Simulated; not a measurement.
A computed series for Al2Pt: thickness series

Start from Al2Pt (space group Fm-3m, No. 225; a = 5.896 Å). Axes: x, y, z lie along the cube axes.

Free-standing slabs (3 atom(s) a layer) normal to [111] with 15 Å of vacuum; in-plane cell held at bulk.

All numbers come from PBEsol (PAW; 420 eV plane waves; without spin-orbit coupling).

Notes on the quantities. excess energy per area of both faces: slab less bulk energy over the cell's area: twice a surface energy; uncertain by up to 0.2 J/m².

```json
[
 {"case": "base", "shortest interatomic distance": "2.553 Å", "excess energy per area of both faces": "–", "change of the spacing d12 from its bulk value of 0.851 Å": "–", "change of the spacing d23 from its bulk value of 0.851 Å": "–", "thickness between the outermost nuclei": "–"},
 {"case": "1 layer", "shortest interatomic distance": "[?]", "excess energy per area of both faces": "–", "change of the spacing d12 from its bulk value of 0.851 Å": "[?]", "change of the spacing d23 from its bulk value of 0.851 Å": "–", "thickness between the outermost nuclei": "1.18 Å"},
 {"case": "2 layers", "shortest interatomic distance": "2.486 Å", "excess energy per area of both faces": "2.7 J/m²", "change of the spacing d12 from its bulk value of 0.851 Å": "-27.0 %", "change of the spacing d23 from its bulk value of 0.851 Å": "-5.6 %", "thickness between the outermost nuclei": "4.55 Å"},
 {"case": "3 layers", "shortest interatomic distance": "2.488 Å", "excess energy per area of both faces": "2.6 J/m²", "change of the spacing d12 from its bulk value of 0.851 Å": "-26.2 %", "change of the spacing d23 from its bulk value of 0.851 Å": "-5.2 %", "thickness between the outermost nuclei": "7.97 Å"},
 {"case": "4 layers", "shortest interatomic distance": "2.481 Å", "excess energy per area of both faces": "2.6 J/m²", "change of the spacing d12 from its bulk value of 0.851 Å": "-29.2 %", "change of the spacing d23 from its bulk value of 0.851 Å": "-3.2 %", "thickness between the outermost nuclei": "11.34 Å"},
 {"case": "5 layers", "shortest interatomic distance": "2.484 Å", "excess energy per area of both faces": "2.6 J/m²", "change of the spacing d12 from its bulk value of 0.851 Å": "-28.0 %", "change of the spacing d23 from its bulk value of 0.851 Å": "-5.3 %", "thickness between the outermost nuclei": "14.74 Å"},
 {"case": "6 layers", "shortest interatomic distance": "2.490 Å", "excess energy per area of both faces": "2.6 J/m²", "change of the spacing d12 from its bulk value of 0.851 Å": "-25.3 %", "change of the spacing d23 from its bulk value of 0.851 Å": "-3.5 %", "thickness between the outermost nuclei": "18.24 Å"}
]
```

Q: The one-layer slab is a symmetric Al–Pt–Al trilayer whose atoms keep their bulk in-plane sites. Work out its withheld entries, to within rounding, from its thickness and the bulk cell.

A: 
- 1 layer, shortest interatomic distance: 2.479 Å
- 1 layer, change of the spacing d12 from its bulk value of 0.851 Å: -30.5 %

Slab and bulk use different k-meshes, which limits the precision of the excess energy. Whether these cells are dynamically stable was not tested. All final runs are without spin polarisation.
